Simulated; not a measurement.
Consider a periodic stack without vacuum, NbAs (0 0 1) on silicon (0 0 1) (film strained to the substrate, started from cuts of the bulks and a machine-learned relaxation; slabs Si48 and Nb20As20, which can lie off the formulas): substrate slab Si48, film Nb20As20, surface cells [[2, 0], [2, 2]] and [[-2, 1], [-1, -2]], film strained by -0.4 and -0.4 %, outermost planes Si/Si and As/Nb as cut, which need not be the usual terminations and can put a slab off its formula. Its start:

```
CELL_PARAMETERS angstrom
      7.73575     0.00000    -0.01746
      0.00000     7.73575     0.02178
      3.47681     0.08609    28.28296
ATOMIC_POSITIONS crystal
  Si 0.95858 0.03046 0.06293
  Si 0.48033 0.00191 0.07280
  Si 0.94504 0.52177 0.08633
  Si 0.45550 0.50750 0.06098
  Si 0.23345 0.92541 0.04074
  Si 0.73745 0.91052 0.02434
  Si 0.18907 0.61860 0.04009
  Si 0.74241 0.42229 0.04035
  Si 0.66429 0.25724 0.17024
  Si 0.17240 0.25569 0.17020
  Si 0.66167 0.75907 0.17220
  Si 0.17013 0.76010 0.17090
  Si 0.93997 0.25395 0.12399
  Si 0.43848 0.26029 0.11815
  Si 0.92979 0.78388 0.12604
  Si 0.44399 0.75129 0.12096
  Si 0.87611 0.00538 0.26763
  Si 0.37572 0.00533 0.26835
  Si 0.87622 0.50420 0.26746
  Si 0.37553 0.50417 0.26781
  Si 0.14925 0.00683 0.21954
  Si 0.64443 0.00807 0.21975
  Si 0.14796 0.50616 0.21886
  Si 0.64593 0.50550 0.21934
  Si 0.58454 0.25039 0.36474
  Si 0.08434 0.25061 0.36448
  Si 0.58467 0.74978 0.36449
  Si 0.08445 0.74996 0.36402
  Si 0.85540 0.25320 0.31616
  Si 0.35538 0.25366 0.31641
  Si 0.85523 0.75273 0.31589
  Si 0.35569 0.75260 0.31613
  Si 0.79602 0.98700 0.46115
  Si 0.29198 0.99627 0.46123
  Si 0.79533 0.49226 0.46152
  Si 0.29112 0.49944 0.46127
  Si 0.06472 0.99689 0.41239
  Si 0.56433 0.99726 0.41305
  Si 0.06386 0.49989 0.41245
  Si 0.56413 0.49847 0.41314
  Si 0.52402 0.29231 0.54410
  Si 0.01946 0.21773 0.56298
  Si 0.49332 0.78120 0.55938
  Si 0.99282 0.71599 0.56058
  Si 0.79853 0.23542 0.50766
  Si 0.27494 0.24766 0.50805
  Si 0.76733 0.73778 0.51127
  Si 0.26675 0.74718 0.51060
  Nb 0.41697 0.92228 0.65598
  Nb 0.62082 0.53180 0.65834
  Nb 0.01957 0.73380 0.65625
  Nb 0.20752 0.32761 0.65603
  Nb 0.82219 0.13892 0.65639
  Nb 0.07644 0.81754 0.97235
  Nb 0.29482 0.41663 0.97306
  Nb 0.67818 0.62665 0.97375
  Nb 0.88677 0.20538 0.97856
  Nb 0.48429 0.01990 0.97575
  As 0.33817 0.62021 0.62199
  As 0.52891 0.22842 0.62347
  As 0.93328 0.45165 0.61325
  As 0.13461 0.02840 0.61992
  As 0.73297 0.84086 0.62236
  As 0.39837 0.72201 0.93812
  As 0.60617 0.31528 0.94041
  As 0.99779 0.51172 0.94116
  As 0.19934 0.12035 0.93959
  As 0.79672 0.92192 0.93466
  Nb 0.22801 0.61825 0.86966
  Nb 0.43034 0.22134 0.86947
  Nb 0.83084 0.42086 0.86957
  Nb 0.03165 0.02442 0.86779
  Nb 0.62681 0.81964 0.86699
  Nb 0.47422 0.72476 0.76243
  Nb 0.67316 0.32623 0.76209
  Nb 0.07472 0.52551 0.76262
  Nb 0.27520 0.12503 0.76254
  Nb 0.87373 0.92616 0.76308
  As 0.34323 0.92182 0.83301
  As 0.54424 0.52014 0.83286
  As 0.94576 0.72183 0.83302
  As 0.14576 0.32310 0.83308
  As 0.74398 0.12474 0.83274
  As 0.18878 0.82779 0.72793
  As 0.38586 0.42487 0.72736
  As 0.79164 0.62817 0.72796
  As 0.98848 0.22675 0.72800
  As 0.59002 0.02594 0.72722
```

The start was prepared with a machine-learned potential, and the result is one local minimum, with the in-plane cell held and forces under 0.04 eV/Å; the film can end far from its bulk form.

The numbers are results of PBE (plane waves to 420 eV, PAW), not measurements. Scalar-relativistic, without spin–orbit coupling; the runs are not spin-polarised; PBE gaps are too small against experiment. Its k-point mesh 4×4×1, Fermi–Dirac width 0.05 eV.

Task: Predict the relaxed interface.

Result: 
```
Property                                                                                                                  Value
--------------------------------------------------------------------------------  ---------------------------------------------
interface area                                                                                                          59.8 Å²
period                                                                                                                  28.09 Å
heights between the nearest atoms of the two slabs at the two interfaces                                        1.52 and 1.36 Å
Nb–Si contacts across the interfaces within 1.22 times the sum of covalent radii                                18, mean 2.81 Å
As–Si contacts across the interfaces within 1.22 times the sum of covalent radii                                 7, mean 2.52 Å
estimate of the barrier                                                           withheld, since the two interfaces are unlike
slope of the mean potential energy in the substrate                                                              -2.9 MV/cm × e
```
